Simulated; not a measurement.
# Defect calculation: Co on the Si site (Co_Si) in 3C silicon carbide

Calculation: PBE, PAW (plane waves to 420 eV). Cell: 64 sites, 2×2×2; final energies on a 2×2×2 shifted mesh. Site at the start: the Si site. Finite-size correction: monopole term and site-potential alignment. Dielectric constants: PBE linear response of the host. Host gap at this level: 1.37 eV. A cell of this size leaves errors of a few tenths of an eV. The semilocal functional narrows the gap, so deep levels can fall outside it. Spin–orbit coupling is left out, and no Hubbard U is applied to the open shells. Each state is the lowest found from its start.

Formation energies E_f are given with the Fermi level at the valence-band maximum. Chemical conditions: C-rich (Δμ(Si) = -0.41 eV, Δμ(Co) = -0.81 eV, bounded by CoSi (P2_13); only phases computed here count, gases as isolated molecules at 0 K); Si-rich (Δμ(Si) = 0.00 eV, Δμ(Co) = -1.40 eV, bounded by fluorite-type CoSi2; only phases computed here count, gases as isolated molecules at 0 K). Reference phases: Co: hcp Co, ferromagnetic, Si: silicon.

| charge | moment (μB) | largest move off a lattice site (Å) | image correction with alignment (eV) | E_f, C-rich (eV) | E_f, Si-rich (eV) | above the lowest spin state (eV) |
|---|---|---|---|---|---|---|
| +1 | 0.0 | 0.03 | 0.23 | 3.28 | 4.29 | 0.00 |
| +1 | not spin-polarised | 0.03 | 0.23 | 3.28 | 4.29 | 0.00 |
| 0† | 1.0 | 0.03 | 0.00 | 4.08 | 5.08 | 0.00 |
| 0† | 1.0 | 0.03 | 0.00 | 4.08 | 5.08 | 0.00 |
| −1† | 2.0 | 0.07 | 0.13 | – | – | 0.00 |
| −1* | not spin-polarised | 0.05 | – | – | – | 0.19 |
| −2† | 3.0 | 0.10 | 0.62 | – | – | 0.00 |
| −2† | 3.0 | 0.10 | 0.62 | – | – | 0.00 |

* At this level the carrier isn't localised at the defect: . Such a state is shallow or no state of the defect, and this cell gives it no level.

† Not settled in this cell, so no level is given: charge 0: a level filled in part, carriers not clearly localised; charge −1: carriers not clearly localised, level within 0.1 eV of a band edge or past it; charge −2: level within 0.1 eV of a band edge or past it.

Starting moments that weren't kept: charge +1 began with 4 μB and ended with 0.0; charge 0 began with 5 μB and ended with 1.0; charge −1 began with 4 μB and ended with 2.0; charge −2 began with 1 μB and ended with 3.0.
